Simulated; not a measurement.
Seebeck coefficient (μV/K, mean over directions) of n-type InP (F-43m) against carrier density, PBEsol, rigid bands. Computed gap 0.57 eV; densities at which minority carriers matter at this gap, or further valleys turn the trend, are left out. Conductivity mass 0.056 mₑ (harmonic mean over directions), N_c = 3.0e17 cm⁻³ at 300 K.

| electron density | 300 K | 500 K |
|---|---|---|
| 1e18 cm⁻³ | ? | -196 |
| 3e18 cm⁻³ | -79 | -125 |
| 1e19 cm⁻³ | ? | ? |
| 3e19 cm⁻³ | -27 | -45 |
| 1e20 cm⁻³ | -18 | -36 |

**Question.** Some entries are withheld; supply them.

**Answer.** 
- 1e18 cm⁻³, 300 K: -135
- 1e19 cm⁻³, 300 K: -43
- 1e19 cm⁻³, 500 K: -72

Rigid bands with a gap fixed in temperature, one relaxation time for all states, no polarons or phonon drag, and whether or not such doping can be reached. Spin-orbit coupling is left out.
